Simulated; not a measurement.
Base system: Nb in the bcc (W type) structure (space group Im-3m, No. 229; relaxed with 0.1 eV smearing).

```yaml
crystal:
  lattice:
    - [-1.65223, 1.65223, 1.65223]
    - [1.65223, -1.65223, 1.65223]
    - [1.65223, 1.65223, -1.65223]
  atoms:
    - { symbol: Nb, position: [0.00000, 0.00000, 0.00000] }
```

Cartesian axes are those of the cell as printed.

All numbers come from r2SCAN, no spin-orbit coupling.

Before the change:

- Shortest interatomic distance = 2.862 Å
- Pressure = 0.0 GPa

It is then changed as follows: the cell is compressed by 2.00 % along z with no lateral relaxation, atoms relaxed at fixed cell.

**Question.** What does the calculation give for the energy relative to the base after the change?

**Answer.** The energy goes up by 5.8 meV/atom.

**Question.** Estimate the effect on the pressure.

**Answer.** The pressure (mean of the normal stresses, compression positive) goes from zero to 3.7 GPa.

The cells carry an imposed strain or load. Stability against distortions was not tested. The final runs are not spin-polarised.
